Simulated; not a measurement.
A structure of Y-slab on WTe2 (a run towards one local minimum of the spacing) (WTe2 trigonal-prismatic (1H), a metastable form; facing atoms over hollows or bridges; layers strained to one cell) off equilibrium:

```yaml
crystal:
  lattice:
    - [3.51016, 0.00000, 0.00000]
    - [-1.75508, 3.03989, 0.00000]
    - [0.00000, 0.00000, 32.95000]
  atoms:
    - { symbol: Te, position: [0.66667, 0.33333, 0.27314] }
    - { symbol: W, position: [0.33333, 0.66667, 0.32807] }
    - { symbol: Te, position: [0.66667, 0.33333, 0.38300] }
    - { symbol: Y, position: [0.00000, 0.00000, 0.47102] }
    - { symbol: Y, position: [0.66667, 0.33333, 0.55630] }
    - { symbol: Y, position: [0.00000, 0.00000, 0.64158] }
    - { symbol: Y, position: [0.66667, 0.33333, 0.72686] }
```

Level of theory: PBE+D3(BJ) (plane waves to 420 eV, PAW). Spin–orbit coupling is left out. Its k-point mesh 15×15×1, Fermi–Dirac width 0.05 eV. A dipole correction is on.

What forces act on the atoms (eV/Å, in the order given)?


| atom | Fx | Fy | Fz |
|---|---|---|---|
| Te1 | 0.000 | 0.000 | -0.237 |
| W2 | 0.000 | 0.000 | -0.372 |
| Te3 | 0.000 | 0.000 | 0.882 |
| Y4 | 0.000 | 0.000 | -0.157 |
| Y5 | 0.000 | 0.000 | -0.305 |
| Y6 | 0.000 | 0.000 | 0.189 |
| Y7 | 0.000 | 0.000 | 0.001 |
